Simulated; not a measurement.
## Effect of electrons 2.0×10^21 cm⁻³ on BaTiO3

Start from BaTiO₃ (space group P4mm, No. 99; a = 3.972 Å, c = 4.113 Å).

Modification: electron doping at 2.0×10^21 cm⁻³ (0.130 per cell), with a uniform compensating background at fixed cell and a 300 K Fermi–Dirac width.

Level of theory: r2SCAN/PAW, no spin-orbit coupling. k-mesh 12×12×11 (Γ-centred); smearing 0.0259 eV (Fermi–Dirac).

```json
[
 {"quantity": "gap between the host's bands", "base": "2.23 eV", "changed": "2.37 eV", "shift": "+0.14 eV"},
 {"quantity": "gap character", "base": "indirect, A → Γ", "changed": "indirect, A → Γ", "shift": "–"},
 {"quantity": "Fermi level relative to the doped band's edge (positive inside the band; to 0.05 eV)", "base": "–", "changed": "+0.35 eV", "shift": "–"}
]
```

Final structure:

```xyz
5
Lattice="3.9722 0.0000 0.0000 0.0000 3.9722 0.0000 0.0000 0.0000 4.1130" Properties=species:S:1:pos:R:3 pbc="T T T"
Ti     1.9861     1.9861     1.8455
Ba     0.0000     0.0000     3.8352
O      1.9861     1.9861     3.6962
O      1.9861     0.0000     1.6991
O      0.0000     1.9861     1.6991
```
Cell charge -0.129793.

Cost of the whole job for the changed cell (relaxation, final SCF and bands): roughly 5 core-minutes.

Charged cell with a jellium background: band edges are those of the host's band count, energies are not comparable with the neutral cell, and many-body gap narrowing is missing. Stability against distortions to lower symmetry was not tested. All final runs are without spin polarisation.
